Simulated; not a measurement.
A self-consistent single point of a (001) slab of Y (cut from a parent of space group no. 194; 4 atoms in the cell) with the unnamed code

Level of theory: revPBE, PAW files made with PBE (plane waves; the unnamed code).

Input:

Unnamed-code input:
```yaml
# Y
crystal:
  lattice:
    - [3.62122200, 0.00000000, 0.00000000]
    - [-1.81061100, 3.13607000, 0.00000000]
    - [0.00000000, 0.00000000, 22.73850000]
  atoms:
    - { symbol: Y, position: [-0.01845300, -0.00338300, 0.69217800] }
    - { symbol: Y, position: [-0.00942100, 0.01340500, 0.43314100] }
    - { symbol: Y, position: [0.37579300, 0.65547500, 0.31246400] }
    - { symbol: Y, position: [0.65208100, 0.33450300, 0.56221700] }
basis:
  ecutwfc: 30.9 Ry
kpoints:
  mp_grid:
    grid: [6, 6, 1]
hamiltonian:
  xc: revpbe
  pseudopotentials:
    paw: { folder: ./paw }
    kind: paw
scf:
  occupations:
    method: fermi_dirac
    width: 0.0073 Ry
output:
  forces: true
  eigenvalues: true
  stress: true
```

Log, with long lists cut:

```
Pseudopotentials: kind: paw
Pseudopotential: Y, paw, valence charge 11
Crystal: 4 atoms, lattice volume = 258.228 Å³
Basis set: ecut = 420.4159175005146 eV, 4997 PW (Γ), exchange–correlation on 50×50×320 points (8 copies of the dense FFT grid, shifted against one another)
Bands: 27, of which v1, the nominal top of the filled ones, is band 22 counted from 1 (21 counted from 0)
Symmetry: 1 space group operations
Space group: P1 (ITA 1), of the structure as read, at distance tolerance 6.4e-5 Å
k-points: 20 of 36 (time reversal used)
PAW frozen core: Y, regenerated for the run's functional, and the local potential with it
Initial density: superposition of atomic densities (neutral atoms: chi_scale 0, normalization atom)
Initial wavefunctions: pseudopotential atomic-orbital guess
Eigensolver: davidson
Functional: x = revpbe(κ = 1.245, μ = 0.2195149727645171), c = pbe(β = 0.06672455060314922)
SCF iter   1: F=—  HF=-15414.871831 eV  |F-HF|=—  |Δ(HF+E_count)|=         —  Δρ=2.11e-2  dr2=2.90e1  ethr=3.10e-3  ⟨swp⟩=8.0  Hψ=2513  notcnv=0
all-band conjugate gradients solve this SCF's bands
preconditioner: auto → LDOS
SCF iter   2: F=—  HF=-15415.139254 eV  |F-HF|=—  |Δ(HF+E_count)|=   2.67e-1  Δρ=2.56e-2  dr2=6.67e1  ethr=3.10e-3  ⟨swp⟩=6.0  Hψ=4648  notcnv=0  recentre
automatic band count: the SCF goes on with 32 bands, as 27 were too few: the levels above may hold too much charge
SCF iter   3: F=—  HF=-15413.299711 eV  |F-HF|=—  |Δ(HF+E_count)|=    1.84e0  Δρ=1.04e-2  dr2=8.51e0  ethr=3.10e-3  ⟨swp⟩=4.0  Hψ=1540  notcnv=0
SCF iter   4: F=—  HF=-15412.872693 eV  |F-HF|=—  |Δ(HF+E_count)|=   4.27e-1  Δρ=3.59e-3  dr2=3.03e-1  ethr=3.10e-3  ⟨swp⟩=3.2  Hψ=1119  notcnv=0
SCF iter   5: F=—  HF=-15412.860816 eV  |F-HF|=—  |Δ(HF+E_count)|=   1.19e-2  Δρ=1.09e-3  dr2=2.22e-2  ethr=6.88e-4  ⟨swp⟩=1.9  Hψ=768  notcnv=0
SCF iter   6: F=—  HF=-15412.861231 eV  |F-HF|=—  |Δ(HF+E_count)|=   4.15e-4  Δρ=3.85e-4  dr2=4.93e-3  ethr=5.04e-5  ⟨swp⟩=1.2  Hψ=646  notcnv=0
SCF iter   7: F=—  HF=-15412.861247 eV  |F-HF|=—  |Δ(HF+E_count)|=   1.63e-5  Δρ=1.20e-4  dr2=1.00e-3  ethr=1.12e-5  ⟨swp⟩=1.1  Hψ=644  notcnv=0
SCF iter   8: F=—  HF=-15412.861253 eV  |F-HF|=—  |Δ(HF+E_count)|=   5.85e-6  Δρ=6.49e-5  dr2=3.39e-4  ethr=2.28e-6  ⟨swp⟩=1.3  Hψ=650  notcnv=0
SCF iter   9: F=—  HF=-15412.861239 eV  |F-HF|=—  |Δ(HF+E_count)|=   1.41e-5  Δρ=1.79e-5  dr2=1.02e-5  ethr=7.70e-7  ⟨swp⟩=1.2  Hψ=648  notcnv=0
SCF iter  10: F=—  HF=-15412.861299 eV  |F-HF|=—  |Δ(HF+E_count)|=   6.06e-5  Δρ=1.27e-5  dr2=3.21e-6  ethr=2.32e-8  ⟨swp⟩=2.0  Hψ=771  notcnv=0
SCF iter  11: F=—  HF=-15412.861299 eV  |F-HF|=—  |Δ(HF+E_count)|=   6.82e-8  Δρ=3.64e-6  dr2=5.82e-7  ethr=7.29e-9  ⟨swp⟩=1.4  Hψ=713  notcnv=0
SCF iter  12: F=-15412.861299 eV  HF=-15412.861299 eV  |F-HF|=3.24e-9  |Δ(HF+E_count)|=   7.13e-9  Δρ=1.04e-6  dr2=1.38e-8  ethr=2.27e-10  ⟨swp⟩=5.5  Hψ=2691  notcnv=0
SCF 1 converged in 12 iterations: F = -15412.861299 eV  dr2 = 1.38e-8
SCF converged after 12 iterations
Free energy (F): -15412.861299 eV
Harris-Foulkes:  -15412.861299 eV  (|F-HF|=3.24e-9)
Internal energy: -15412.589006 eV  (E = F + TS)
E sigma→0 (E₀):  -15412.725153 eV
Entropy (-TS):   -0.272294 eV (-68.073 meV/atom)
Fermi energy:    3.375956 eV
--- Per-component energies (eV) ---
  E_band       = -756.598067
  E_kinetic    = 1258.540032
  E_local      = -17239.680501  (includes V_loc(G=0)·N_el)
  E_nonlocal   = 106.246113
  E_hartree    = 8043.220543
  E_xc         = -712.771727
  E_vxc        = -817.836651  (∫ρ·V_xc dr)
  E_paw        = -11280.589754  (= ΣΔE_a)
  E_vpaw       = -150.296989  (= ΣTr[D̂ρ^β])
  E_aug_tail   = 0.000091  (compensation charges beyond the density's cutoff)
  E_ewald      = 4412.653068
  E_core_change = -0.206871  (= ΣΔE_core)
  E_smearing   = -0.272294  (= −TS)
  E_closure    = 0.000000  (closes the sum)
  Σ components = -15412.861299   (vs F -15412.861299, Δ=0.00e0)
--- Forces (eV/Å), atoms counted from 1 ---
  atom   1  Y      0.00673198     0.00704311    -0.22369414
  atom   2  Y      0.16551684    -0.06364827     0.16157738
  atom   3  Y     -0.15814947     0.04492469    -0.22870602
  atom   4  Y     -0.01410021     0.01168091     0.29087026
  max |Σ_I F_I| component: 4.75e-5 eV/Å
--- Stress (GPa, compression-positive) ---
       -0.259204       0.141668       0.268178
        0.141668      -0.151637      -0.029473
        0.268178      -0.029473       0.101576
  P = ⅓ Tr σ = -0.1031 GPa (-1.031 kbar)
  The stress holds the Pulay correction. Without it, at fixed plane waves, as pw.x and ABINIT print it: P = -0.1054 GPa
--- Band table (eV; the first three rows and the last of 20) ---
  k-point 0: bands = ["-39.8187", "-39.6838", "-39.3113", "-39.1236", "-19.8903", "-19.8088", "-19.5734", "-19.5731", "-19.4548", "-19.4503", "-19.3681", "-19.0976", "-19.0965", "-19.0524", "-18.9233", "-18.9215", "-1.0362", "-0.4240", "0.4452", [...]
  k-point 1: bands = ["-39.8094", "-39.6741", "-39.3018", "-39.1146", "-19.8719", "-19.7881", "-19.6734", "-19.5961", "-19.5598", "-19.4755", "-19.3524", "-19.1983", "-19.1210", "-19.0465", "-19.0125", "-18.9444", "-0.4726", "0.1221", "0.9700", [...]
  k-point 2: bands = ["-39.7907", "-39.6548", "-39.2826", "-39.0967", "-19.8662", "-19.8362", "-19.7681", "-19.7400", "-19.6413", "-19.5223", "-19.3964", "-19.3277", "-19.1681", "-19.1670", "-19.0551", "-18.9871", "0.8517", "1.2841", "1.8527", [...]
  k-point 19: bands = ["-39.7813", "-39.6456", "-39.2729", "-39.0874", "-19.9575", "-19.8473", "-19.8230", "-19.7338", "-19.6633", "-19.5472", "-19.4812", "-19.3539", "-19.2122", "-19.1897", "-19.0618", "-19.0074", "1.6614", "1.8093", "2.0206", [...]
```

The run converged in 12 iterations.

The starting cell was generated: these elements placed on a structure prototype, without a prior relaxation; it need not be a known phase or ordering of this composition. The slab is cut from that crystal, and its faces are unrelaxed. Its atoms were displaced at random.
